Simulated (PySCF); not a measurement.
PySCF 2.14.0, unrestricted BP86/def2-tzvp, df: [CH2]C(C)C, charge 0, multiplicity 2, 13 atoms. The geometry is a generated start, not checked to be a minimum at this level.

```
Item                          Result
-------------------  ---------------
task                          energy
method                          bp86
basis                      def2-tzvp
two-electron scheme  density fitting
mol.max_memory               3000 MB
mf.max_cycle                     100
mf.conv_tol          1e-09 (default)
mf.grids.level           3 (default)
basis functions                  178
grid points                   144744
```

```xyz
13

C     -0.0461     1.5162     0.2595
C     -0.0615     0.1932    -0.3915
C     -1.2073    -0.6715     0.1654
C      1.2709    -0.5432    -0.1644
H     -0.1655     2.4232    -0.2997
H      0.0903     1.5828     1.3214
H     -0.2101     0.3162    -1.4696
H     -1.2213    -1.6412    -0.3250
H     -2.1659    -0.1812     0.0019
H     -1.0754    -0.8233     1.2326
H      1.2533    -1.5112    -0.6616
H      2.0979     0.0386    -0.5688
H      1.4409    -0.6986     0.8997
```

Charge 0 and multiplicity 2 are set for this test and not shown to be the ground state.

With the defaults (mf.DIIS = CDIIS, mf.diis = true, mf.init_guess = minao, mf.diis_space = 8, mf.level_shift = 0) it converges in 13 Fock builds. One run each on 2 threads, 1 BLAS thread, with these changes:
- mf.diis_space = 12
- mf.DIIS = EDIIS
- mf.init_guess = atom
- mf.level_shift = 1 Hartree
- mf.level_shift = 0.3 Hartree
- mf.init_guess = huckel
- mf.diis_space = 3
- mf.init_guess = sap
- mf.diis = false

Q: Name the settings that don't reach the solution of the defaults.

A: No convergence: mf.DIIS = EDIIS; mf.diis = false (the run ends without SCF convergence in 100 cycles). The rest reach the solution of the defaults.

```json
[
 {"setting": "the defaults", "Fock builds": "13", "end": "same solution"},
 {"setting": "mf.init_guess = atom", "Fock builds": "13", "end": "same solution"},
 {"setting": "mf.diis_space = 12", "Fock builds": "13", "end": "same solution"},
 {"setting": "mf.init_guess = huckel", "Fock builds": "14", "end": "same solution"},
 {"setting": "mf.diis_space = 3", "Fock builds": "16", "end": "same solution"},
 {"setting": "mf.init_guess = sap", "Fock builds": "16", "end": "same solution"},
 {"setting": "mf.level_shift = 0.3 Hartree", "Fock builds": "16", "end": "same solution"},
 {"setting": "mf.level_shift = 1 Hartree", "Fock builds": "35", "end": "same solution"},
 {"setting": "mf.DIIS = EDIIS", "Fock builds": "101", "end": "no convergence"},
 {"setting": "mf.diis = false", "Fock builds": "101", "end": "no convergence"}
]
```
